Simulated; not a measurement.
Cubic perovskite CsCaF3

Level of theory: PBEsol (PAW).

Run with plane-wave cutoff 520 eV, 8×8×8 k mesh, Fermi–Dirac smearing 0.01 eV, scalar-relativistic PAW data made under PBE.

Cell: relaxed at this level.

For cubic perovskite CsCaF3, the equilibrium volume per atom is 18.15 Å³/atom. The bulk modulus B0 is 53.2 GPa and the band gap is 7.10 eV. The smallest direct gap on the k points sampled comes out as 7.11 eV and the lattice constant a is 4.493 Å. The pressure derivative B′ of the bulk modulus is 4.8.

Measured, for comparison: bulk modulus 50.9 GPa (room temperature, no zero-point or thermal correction; as tabulated in Vaitheeswaran et al. (2016), arXiv:1609.00541). Computed (rounded) less measured: bulk modulus +5 %. A static lattice is as a rule a little smaller and stiffer than an uncorrected measurement, which can account for part of this.

Note: the relaxation could not lower the start's symmetry, so the cell can be a saddle point above a distorted one.

Spin–orbit coupling is not included.

The computed numbers hold no vibrational or temperature effects.

It cost about 80 core-seconds (a rough figure) of CPU time.
